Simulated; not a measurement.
# Input and output of a self-consistent single point for FeIr (R-3m, 2 atoms in the cell) (unnamed code)

Method of the run: LDA (PW92), default PAW files made with PBE (plane waves; the unnamed code).

This input was run:

Unnamed-code input:
```yaml
crystal:
  lattice:
    - [1.35163300, 0.78036600, 4.22852800]
    - [-1.35163300, 0.78036600, 4.22852800]
    - [0.00000000, -1.56073100, 4.22852800]
  atoms:
    - { symbol: Fe, position: [0.00000000, 0.00000000, 0.00000000], spin: 4.0 }
    - { symbol: Ir, position: [0.50000000, 0.50000000, 0.50000000], spin: 1.0 }
basis:
  ecutwfc: 30.9 Ry
kpoints:
  mp_grid:
    grid: [14, 14, 14]
hamiltonian:
  xc: lda
  pseudopotentials:
    kind: paw
magnetization:
  spin_polarized: true
scf:
  occupations:
    method: gaussian
    width: 0.0073 Ry
output:
  forces: true
  eigenvalues: true
  stress: true
```

Output, abridged:

```
WARN dft: RAYON_NUM_THREADS=1 ignored (pool sized by the plan → 1); use --threads N
basis.fft_grid_basis auto: the FFT boxes are laid along the combinations [[1, 0, -1], [0, 1, -1], [0, 0, 1]] of the cell's own vectors, 2.703, 2.703 and 4.507 …
Pseudopotentials: kind: paw
Pseudopotential: Fe, paw, valence charge 16
Pseudopotential: Ir, paw, valence charge 17
Crystal: 2 atoms, lattice volume = 26.761 Å³
Basis set: ecut = 420.4159175005146 eV, 537 PW (Γ), FFT grids on a1−a3, a2−a3, a3
Bands: 23, of which v1, the nominal top of the filled ones, is band 17 counted from 1 (16 counted from 0)
Symmetry: 12 space group operations
Space group: R-3m (ITA 166), of the structure as read, at distance tolerance 3.0e-5 Å
Magnetic group: BNS 166.97 (UNI 1327), of the structure as read, at distance tolerance 3.0e-5 Å
k-points: 288 of 2744
PAW frozen core: Fe, regenerated for the run's functional, and the local potential with it
PAW frozen core: Ir, regenerated for the run's functional, and the local potential with it
Initial density: superposition of atomic densities (chi_scale 0.1, normalization cell)
Starting moments: Σ|m| = 5 μB on 2 of 2 sites
Initial wavefunctions: pseudopotential atomic-orbital guess
Eigensolver: davidson
Functional: x = slater, c = lda
SCF iter   1: F=—  HF=-16083.721989 eV  |F-HF|=—  |Δ(HF+E_count)|=         —  Δρ=1.47e-1 (↑1.47e-1 ↓8.25e-2)  dr2=1.49e0  dr2_m=3.04e0  M=2.375 μB ∫|m|=2.418 μB  β_m=0.30  ethr=3.10e-3  ⟨swp⟩=4.3  Hψ=48842  notcnv=0
Mixer restart at iter 1: flushing history
all-band conjugate gradients solve this SCF's bands
preconditioner: auto → none
SCF iter   2: F=—  HF=-16082.955443 eV  |F-HF|=—  |Δ(HF+E_count)|=   7.67e-1  Δρ=7.82e-2 (↑7.82e-2 ↓6.03e-2)  dr2=5.23e-1  dr2_m=1.10e0  M=2.496 μB ∫|m|=2.550 μB  β_m=0.49  ethr=3.10e-3  ⟨swp⟩=2.0  Hψ=20531  notcnv=0  defer=820
SCF iter   3: F=—  HF=-16083.324556 eV  |F-HF|=—  |Δ(HF+E_count)|=   3.69e-1  Δρ=6.55e-2 (↑6.55e-2 ↓2.30e-2)  dr2=1.99e0  dr2_m=2.08e-1  M=2.415 μB ∫|m|=2.483 μB  β_m=0.36  ethr=1.58e-3  ⟨swp⟩=3.4  Hψ=27037  notcnv=0  defer=829
SCF iter   4: F=—  HF=-16083.095468 eV  |F-HF|=—  |Δ(HF+E_count)|=   2.29e-1  Δρ=1.19e-2 (↑8.10e-3 ↓1.19e-2)  dr2=7.17e-3  dr2_m=2.28e-2  M=2.494 μB ∫|m|=2.566 μB  β_m=0.46  ethr=1.58e-3  ⟨swp⟩=2.5  Hψ=24376  notcnv=0  defer=822
SCF iter   5: F=—  HF=-16083.182527 eV  |F-HF|=—  |Δ(HF+E_count)|=   8.71e-2  Δρ=2.88e-3 (↑1.84e-3 ↓2.88e-3)  dr2=3.57e-3  dr2_m=4.89e-4  M=2.447 μB ∫|m|=2.524 μB  β_m=0.72  ethr=2.17e-5  ⟨swp⟩=2.0  Hψ=29057  notcnv=0  defer=809
SCF iter   6: F=—  HF=-16083.188336 eV  |F-HF|=—  |Δ(HF+E_count)|=   5.81e-3  Δρ=1.32e-3 (↑6.49e-4 ↓1.32e-3)  dr2=7.73e-4  dr2_m=9.23e-5  M=2.441 μB ∫|m|=2.516 μB  β_m=0.79  ethr=1.08e-5  ⟨swp⟩=2.1  Hψ=18597  notcnv=0  defer=809
SCF iter   7: F=—  HF=-16083.188372 eV  |F-HF|=—  |Δ(HF+E_count)|=   3.66e-5  Δρ=6.99e-4 (↑6.99e-4 ↓2.49e-4)  dr2=1.89e-4  dr2_m=1.38e-5  M=2.433 μB ∫|m|=2.509 μB  β_m=0.77  ethr=2.34e-6  ⟨swp⟩=2.0  Hψ=18026  notcnv=0  defer=809
SCF iter   8: F=—  HF=-16083.188398 eV  |F-HF|=—  |Δ(HF+E_count)|=   2.51e-5  Δρ=1.97e-4 (↑1.97e-4 ↓2.32e-5)  dr2=1.02e-5  dr2_m=2.19e-6  M=2.436 μB ∫|m|=2.511 μB  β_m=0.87  ethr=5.71e-7  ⟨swp⟩=2.3  Hψ=16693  notcnv=0  defer=809
SCF iter   9: F=—  HF=-16083.188398 eV  |F-HF|=—  |Δ(HF+E_count)|=   6.16e-7  Δρ=6.76e-5 (↑6.76e-5 ↓1.59e-5)  dr2=6.27e-7  dr2_m=3.85e-7  M=2.436 μB ∫|m|=2.511 μB  β_m=0.88  ethr=3.10e-8  ⟨swp⟩=1.9  Hψ=14814  notcnv=0  defer=809
SCF iter  10: F=—  HF=-16083.188398 eV  |F-HF|=—  |Δ(HF+E_count)|=   6.80e-8  Δρ=4.97e-6 (↑3.90e-6 ↓4.97e-6)  dr2=4.19e-9  dr2_m=3.58e-9  M=2.436 μB ∫|m|=2.511 μB  β_m=0.90  ethr=1.90e-9  ⟨swp⟩=2.2  Hψ=19089  notcnv=0  defer=809
SCF iter  11: F=-16083.188398 eV  HF=-16083.188398 eV  |F-HF|=5.43e-8  |Δ(HF+E_count)|=   7.23e-9  Δρ=8.51e-6 (↑5.98e-6 ↓8.51e-6)  dr2=5.74e-8  dr2_m=4.74e-10  M=2.436 μB ∫|m|=2.511 μB  ethr=1.27e-11  ⟨swp⟩=5.2  Hψ=45588  notcnv=0
SCF 1 converged in 11 iterations: F = -16083.188398 eV  dr2 = 5.74e-8
SCF converged after 11 iterations
Magnetization: 2.4360 μB (17.7180 up, 15.2820 down)
Absolute magnetization: 2.5114 μB (∫|ρ↑−ρ↓|, with the PAW one-centre terms)
Spin contamination: 0.0970 ħ² per cell (⟨S²⟩ above its minimum at these occupations)
Per-site moments (μB) at R_I (Å): [(2.3373984130174454, 1.0840194377544163), (0.10622968113815305, 1.0840194377544163)]
Free energy (F): -16083.188398 eV
Harris-Foulkes:  -16083.188398 eV  (|F-HF|=5.43e-8)
Internal energy: -16083.176107 eV  (E = F + TS)
E sigma→0 (E₀):  -16083.182252 eV
Entropy (-TS):   -0.012291 eV (-6.146 meV/atom)
Fermi energy:    20.936447 eV
--- Per-component energies (eV) ---
  E_band       = -332.308984
  E_kinetic    = 970.401113
  E_local      = -3273.849552  (includes V_loc(G=0)·N_el)
  E_nonlocal   = 303.910518
  E_hartree    = 1327.035791
  E_xc         = -382.356622
  E_vxc        = -449.912497  (∫ρ·V_xc dr)
  E_paw        = -10259.006434  (= ΣΔE_a)
  E_vpaw       = -536.941696  (= ΣTr[D̂ρ^β])
  E_aug_tail   = 0.000882  (compensation charges beyond the density's cutoff)
  E_ewald      = -4770.124942
  E_core_change = 0.813138  (= ΣΔE_core)
  E_smearing   = -0.012291  (= −TS)
  E_closure    = 0.000000  (closes the sum)
  Σ components = -16083.188398   (vs F -16083.188398, Δ=0.00e0)
--- Forces (eV/Å), atoms counted from 1 ---
  atom   1  Fe    -0.00000000     0.00000000    -0.00000000
  atom   2  Ir     0.00000000    -0.00000000     0.00000000
  max |Σ_I F_I| component: 6.53e-29 eV/Å
--- Stress (GPa, compression-positive) ---
      -21.110454       0.000000      -0.000000
        0.000000     -21.110454       0.000000
       -0.000000       0.000000     -15.404386
  P = ⅓ Tr σ = -19.2084 GPa (-192.084 kbar)
  The stress holds the Pulay correction. Without it, at fixed plane waves, as pw.x and ABINIT print it: P = -19.2919 GPa
--- Band table (eV; the first three rows and the last of 576) ---
  k-point 0 ↑: bands = ["-71.6678", "-66.5869", "-33.1088", "-32.8867", "-32.8867", "-28.3536", "-28.1969", "-28.1969", "11.0700", "14.5441", "17.3617", "17.3617", "18.2352", "18.2352", "18.4344", "19.6136", "19.6136", "20.9422", "21.4451", [...]
  k-point 1 ↑: bands = ["-71.6655", "-66.5859", "-33.1072", "-32.8944", "-32.8886", "-28.3503", "-28.2290", "-28.2046", "11.2712", "14.6840", "17.2426", "17.4997", "18.1255", "18.2873", "18.4784", "19.5175", "19.6422", "20.0071", "21.3780", [...]
  k-point 2 ↑: bands = ["-71.6591", "-66.5831", "-33.1027", "-32.9160", "-32.8939", "-28.3409", "-28.3185", "-28.2261", "11.8466", "15.0723", "16.9476", "17.7776", "17.8739", "18.4442", "18.5955", "19.0243", "19.4277", "19.7484", "21.1912", [...]
  k-point 287 ↓: bands = ["-71.6027", "-63.9948", "-30.6283", "-30.3436", "-30.3436", "-28.3012", "-28.1194", "-28.1194", "12.3755", "15.1502", "17.3501", "17.8310", "17.8310", "19.9141", "20.5364", "20.5364", "20.7695", "20.7695", "21.6122", [...]
```

The run converged in 11 iterations.

The starting cell comes from a database of computed structures (which also holds hypothetical and non-ambient phases and stackings), without a prior relaxation at this level. Its lattice was rescaled by up to half a per cent. Spin-orbit coupling is off. With one magnetic atom in the cell only a parallel order is possible. With a pressure of about -19 GPa the cell is away from its equilibrium volume at this level. The unnamed code's pressure includes its estimate of the finite-basis (Pulay) stress.

Cost on one core of a shared machine: roughly 40 s.
